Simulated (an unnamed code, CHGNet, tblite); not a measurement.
## Ladder of methods for the cohesive energy of rutile ZnF₂

Reference value: 3.66 ± 0.03 eV/atom (derived here from tabulated measurements, copied from a table, unchecked, brought to a static lattice with a Debye model, atoms in their spin–orbit ground levels; inputs from the CRC Handbook).

```json
[
 {"level (code)": "GFN1-xTB (tblite)", "value (eV/atom)": "___", "cell (Å³/atom)": "13.19"},
 {"level (code)": "CHGNet 0.3.0 (CHGNet)", "value (eV/atom)": "3.41", "cell (Å³/atom)": "12.24"},
 {"level (code)": "PBE (unnamed code)", "value (eV/atom)": "3.44", "cell (Å³/atom)": "12.20"},
 {"level (code)": "r²SCAN (unnamed code)", "value (eV/atom)": "3.67", "cell (Å³/atom)": "11.53"},
 {"level (code)": "HSE06 (unnamed code)", "value (eV/atom)": "3.41", "cell (Å³/atom)": "11.76"}
]
```

Problem. Complete the blanks.

Solution. 
- GFN1-xTB (tblite), value (eV/atom): 2.47

Errors against the reference: GFN1-xTB -1.19 eV/atom, CHGNet 0.3.0 -0.25 eV/atom, PBE -0.22 eV/atom, r²SCAN +0.01 eV/atom, HSE06 -0.25 eV/atom.

Leaving aside GFN1-xTB, CHGNet 0.3.0, which can be fitted to such values or carry a doubt: The best agreement in this table is that of r²SCAN (+0.01 eV/atom). Farthest off: PBE (-0.22 eV/atom), HSE06 (-0.25 eV/atom). Within 0.3 eV/atom: PBE, r²SCAN, HSE06. Of the first-principles levels, only r²SCAN agrees with the reference within its ±0.03 eV/atom.

GFN1-xTB: the free atoms are run in the same model without spin. GFN1-xTB: the method was fitted mainly to molecules. GFN1-xTB: the run uses a supercell at the zone centre in place of a k mesh. CHGNet 0.3.0: free atoms can lie outside what these potentials were trained on. CHGNet 0.3.0: the energies of CHGNet 0.3.0 hold corrections fitted to measured formation enthalpies. Each level is taken at its own relaxed cell. Cutoffs and k meshes differ between the levels. The unnamed code's density-functional and Hartree–Fock values are scalar-relativistic unless marked +SOC, with PAW data made under PBE.

Machine-learned potentials (CHGNet 0.3.0) are trained on DFT data, which may include these solids.

Differences are worked out from the printed values.

The unnamed code is an electronic-structure program.
